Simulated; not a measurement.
Surface: Si(100) 2x1 dimer surface, one row of 4 dimers, 5 layers, bottom layer H-capped and fixed, every top atom capped by H; cell 7.7 x 15.3 Å; about 5 Å thick over the host's atoms, 24 atoms held; the lower dihydride is canted and the layers over it are shifted sideways by a few tenths of an Å, alike in all states. All values below come from PBE-D3(BJ) (plane waves to 420 eV, PAW). k mesh 2 x 1 x 1. The slab states were run without spin polarisation. A thicker slab, a larger cell or a denser mesh can move such energies by a tenth of an eV or more. Electronic energies at 0 K: ends relaxed, saddle points by climbing-image NEB or a search from the band's top, no zero-point energy. The saddle order is not shown. The ends were relaxed from one prepared geometry each.

The reaction: the surface fragment of SiH2Cl2 exchanges a second ligand with a neighbouring Si-H group. It starts from the surface left by an earlier step (SiH2Cl2 exchanges a ligand with a surface Si-H group and HCl forms), after HCl has left. Bonds to break: Si(32)-H(61), Si(a0)-Cl(a2). Bonds to form or keep: Si(32)-Si(a0), H(61)-Cl(a2).

Relaxed start, atoms near the reaction (the cell repeats every 7.667 Å along x, and some neighbours are listed in the next cell; bond lengths are between nearest images):

| atom | x (Å) | y (Å) | z (Å) |
|---|---|---|---|
| Si(1) | 1.675 | 4.472 | 7.608 |
| Si(5) | 1.063 | 6.386 | 6.385 |
| Si(7) | 4.692 | 6.382 | 6.378 |
| Si(9) | 2.874 | 6.298 | 4.899 |
| Si(11) | -0.955 | 6.370 | 5.133 |
| H(30) | 1.136 | 4.462 | 9.010 |
| H(31) | -3.047 | 4.454 | 9.007 |
| Si(32) | 1.671 | 8.305 | 7.599 |
| Si(33) | 1.680 | 12.142 | 7.619 |
| Si(34) | -3.595 | 8.307 | 7.585 |
| Si(35) | -3.583 | 12.147 | 7.614 |
| Si(36) | 1.064 | 10.230 | 6.393 |
| Si(38) | 4.689 | 10.234 | 6.383 |
| Si(40) | 2.874 | 10.138 | 4.904 |
| Si(42) | -0.955 | 10.206 | 5.140 |
| Si(44) | 2.876 | 8.207 | 3.587 |
| H(61) | 1.151 | 8.286 | 9.007 |
| H(62) | 1.138 | 12.126 | 9.019 |
| H(63) | -3.026 | 12.146 | 9.005 |
| Si(a0) | -2.820 | 8.260 | 9.788 |
| Cl(a2) | -3.840 | 9.705 | 10.885 |
| H(a3) | -1.361 | 8.565 | 9.887 |
| H(a4) | -3.086 | 6.939 | 10.433 |

### Question
What does the calculation give for this step?

### Answer
Barrier 2.32 eV forward and 0.60 eV back, reaction energy +1.72 eV (the top comes from a saddle search started at the highest image of an unfinished band).

### Question
How long are the bonds that change, at the top of the path?

### Answer
```
pair           start (Å)  top (Å)  end (Å)
-------------  ---------  -------  -------
Si(32)-H(61)        1.50     1.78     2.43
Si(32)-Si(a0)       3.86     2.46     2.35
H(61)-Cl(a2)        3.56     1.77     1.33
Si(a0)-Cl(a2)       2.08     2.68     3.97
```
